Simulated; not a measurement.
Here is the system:

```
CELL_PARAMETERS angstrom
      4.45089     0.00000     0.00000
      2.22545     3.85459     0.00000
      2.22545    -1.28486     3.57394
ATOMIC_POSITIONS crystal
  K  0.00000 0.00000 0.00000
  Cl 0.00000 0.50000 0.50000
```

No spin polarisation.

All numbers come from PBEsol (plane waves to 420 eV, PAW, no spin-orbit coupling). Γ-centred 9×9×9 mesh, Fermi–Dirac width 0.05 eV.

Q: Predict the gap character and band gap.

A: 
- Gap character: direct at Γ
- Band gap: 5.05 eV

The cells carry an imposed strain or load. No phonon test of stability was made. The cell was made from KCl in the rock salt structure (space group Fm-3m, No. 225) by this change: biaxial strain +0.83 %, plane normal [111], relaxed out of plane.

The program is a quantum-chemistry and plane-wave code.
